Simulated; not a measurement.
Band offset of GaN/MgO (10-10) on GaN by the potential line-up, from a (10-10) superlattice of 4 layers of GaN and 4 of MgO (both in the wurtzite type), in-plane lattice that of GaN; the cell holds Ga8N8Mg8O8 (MgO held in this type, which need not be the stable form). Offsets are the edge of MgO less that of GaN.

Values marked by level come from PBE (plane waves to 420 eV, PAW); HSE06 (plane waves to 420 eV, PAW). Geometries and values that name no level are of the first. No spin–orbit coupling; PBE gaps are too small against experiment. Its k-point mesh 7×5×1, Fermi–Dirac width 0.01 eV. HSE06 ran on meshes of its own (5×3×1, 6×4×4); its edges and gaps are taken over the mesh and over extra points off it, mostly where PBE has its edges.

```csv
quantity (eV),GaN,MgO
valence edge over the bulk's mean potential (HSE06),3.312,1.055
conduction edge over the same (HSE06),6.249,6.191
```

In the superlattice the mean electrostatic potential energy in MgO lies -0.113 eV against that in GaN (PBE).

Question: Work out the offsets and the type of alignment.

Answer: Valence: 1.055 − (3.312) + (-0.113) = -2.37 eV. Conduction: 6.191 − (6.249) + (-0.113) = -0.17 eV. The junction is type II (staggered).
